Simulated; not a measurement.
Consider Zr in the hcp (Mg type) structure (space group P6_3/mmc, No. 194; a = 3.2460 Å, c = 5.1507 Å). Axes: x lies along a and z along c of the hexagonal cell.

Calculations: r2SCAN, no SOC.

Strains are applied to the cell and any free atomic positions relax; under biaxial strain the out-of-plane vector relaxes too.

One change was made to it. Results:

```tsv
quantity	base	after
pressure (mean of the normal stresses, compression positive)	0.0 GPa	-5.0 GPa
volume per atom	23.50 Å³	25.02 Å³
band gap	zero	zero
```

**Question.** What was done to the base?
(A) biaxial strain +0.84 %, plane normal [001], relaxed out of plane
(B) uniaxial strain ε_xx = −0.25 %
(C) biaxial strain +4.98 %, plane normal [001], relaxed out of plane
(D) biaxial strain −2.39 %, plane normal [001], relaxed out of plane

**Answer.** C, biaxial strain +4.98 %, plane normal [001], relaxed out of plane. For comparison, the pressure in the other runs: biaxial strain +0.84 %, plane normal [001], relaxed out of plane gives -1.0 GPa; uniaxial strain ε_xx = −0.25 % gives 0.2 GPa; biaxial strain −2.39 %, plane normal [001], relaxed out of plane gives 2.8 GPa.

Without a gap, meshes like the base's 16×16×9 leave anisotropic stresses uncertain by several tenths of a GPa, and small strain energies with them. Stability against distortions was not tested. All final runs are without spin polarisation.
